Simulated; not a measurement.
Consider the following.

Host crystal: anatase TiO2, with a band gap (PBE, scalar-relativistic without spin-orbit coupling).

End structure of Co on the 1x1 (101) surface of anatase TiO2 (cut with top plane O), one in a 2x1 cell, started at the site 'hollow O-O-O over O at depth 4.4 Å':

```xyz
37
Lattice="7.5975 0.0000 0.0000 1.8994 5.2090 0.0000 0.0000 0.0000 28.5000" Properties=species:S:1:pos:R:3 pbc="T T T"
O      1.8994     2.2734     9.5548
O      5.6981     2.2734     9.5548
Ti     1.8994     3.8696    10.4672
Ti     5.6981     3.8696    10.4672
O      3.7988     4.3968    10.2347
O      7.5975     4.3968    10.2347
O      3.7988     0.6610    10.9426
O      7.5975     0.6610    10.9426
Ti     1.8994     1.0646    10.9433
Ti     5.6981     1.0646    10.9433
O      1.8994     2.8956    11.9562
O      5.6981     2.8956    11.9562
O      1.8994     0.6402    13.0347
O      5.6981     0.6402    13.0347
Ti     1.9002     2.3888    13.9433
Ti     5.6977     2.3931    13.9441
O      3.7966     2.8162    13.9845
O      7.6008     2.8093    14.0082
O      1.8985     4.3261    14.5089
O      5.7001     4.3241    14.4873
Ti     3.7995     4.7298    14.5496
Ti     7.5951     4.7398    14.5568
O      1.9201     1.2903    15.4631
O      5.6765     1.3064    15.4644
O      3.8201     4.2201    16.5422
O      7.5787     4.2671    16.5504
Ti     1.9089     0.8906    17.4872
Ti     5.6774     0.9860    17.5182
O      3.7980     1.3054    17.5513
O      7.5970     1.3379    17.4710
O      1.8871     2.6511    18.3812
O      5.7030     2.7983    18.3117
Ti     3.7552     3.2865    18.0628
Ti     7.6410     3.3505    18.0645
O      3.7779     4.9129    19.0551
O      7.6181     4.9801    19.0516
Co     1.9078     5.1336    18.8644
```

Model: 37-atom slab, 9.4 Å thick at the start under the adsorbate (thin: gaps and levels are the slab's own), 3x4x1 mesh, Fermi-Dirac 0.01 eV, dipole correction, 14 atoms held, the rest relaxed; no symmetry held; spin-polarised, ending with about 1.0 μB a cell; orders that need a larger cell were not tried, no spin-orbit, no U, no dispersion correction. At the end it is bonded to 3 O + 4 Ti. In PBE it is, or lies within 0.03 eV of, the lowest of the starts that converged.

A negative adsorption energy means that the adsorbate is more stable on the surface than in its reference.

What highest filled level below the top vacuum level does the program with PBE give?

4.68 eV

Predict the gap of the slab on its k-mesh from PBE.

0.14 eV

Predict the adsorption energy against an atom of hcp Co, ferromagnetic from PBE.

2.23 eV

What change of the step from the bottom to the top vacuum level, against the clean slab does PBE give?

-0.33 eV
